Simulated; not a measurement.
A computed series for hypothetical cubic Laves (MgCu2 type) Ga2Pt: response to strain

The reference is Ga2Pt in the cubic Laves (MgCu2 type) structure (space group Fd-3m, No. 227; a = 7.3280 Å; a hypothetical phase, not in the database extracts checked). Axes: x, y, z lie along the cube axes.

Strains are applied to the cell and any free atomic positions relax; under biaxial strain the out-of-plane vector relaxes too.

Method: Kohn–Sham DFT with the PBE functional, run with PAW and 420 eV plane waves, no SOC.

Notes on the quantities. energy relative to the base: free energy F.

| change | space group | energy relative to the base | volume per atom |
|---|---|---|---|
| base | Fd-3m (No. 227) | 0 meV/atom | 16.40 Å³ |
| biaxial strain +2.99 %, plane normal [001], relaxed out of plane | I4_1/amd (No. 141) | -29 meV/atom | 15.91 Å³ |
| biaxial strain −1.81 %, plane normal [110], relaxed out of plane | Imma (No. 74) | -51 meV/atom | 17.33 Å³ |
| isotropic strain −4.50 % | Fd-3m (No. 227) | +112 meV/atom | 14.28 Å³ |
| uniaxial strain ε_xx = −1.31 % | I4_1/amd (No. 141) | +0.3 meV/atom | 16.18 Å³ |

Without a gap, meshes like the base's 11×11×11 leave anisotropic stresses uncertain by several tenths of a GPa, and small strain energies with them. No phonon test of stability was made. The final runs are not spin-polarised. Under biaxial strain +2.99 %, plane normal [001], relaxed out of plane and biaxial strain −1.81 %, plane normal [110], relaxed out of plane the cell ends below the base's energy or with stress of the wrong sign: the atoms slid into a distortion or the cell is elastically unstable, so the base is not a stable minimum at this level.
